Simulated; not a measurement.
CoSi2: element substitutions

Take CoSi2 (space group Fm-3m, No. 225; a = 5.3149 Å; non-magnetic) as the base.

Each row replaces one element on all its sites; cell and atoms are relaxed.

Calculations: r2SCAN (PAW, no SOC).

Before the change:

| Property | Result |
|---|---|
| Volume per atom | 12.51 Å³ |

### Question
The aim is a volume per atom between 7.63 Å³ and 8.19 Å³. Which of these changes reaches it?
A. Co → Tl
B. Si → C
C. Co → Hg
D. Co → Ni

### Answer
B, Si → C. It gives 7.89 Å³; Co → Hg gives 21.26 Å³; Co → Tl gives 24.32 Å³; Co → Ni gives 13.03 Å³. Changes not listed may reach it too

Relaxations started from symmetric cells, and stability against distortions was not tested. As relaxed here, HgSi2, TlSi2 and CoC2 are hypothetical phases, not in the database extracts checked. Starting moments died away, wholly or in part, for the base, Si → C and Co → Ni; another magnetic solution may exist. The final runs are not spin-polarised. An odd electron count without spin: CoSi2, TlSi2 and CoC2.
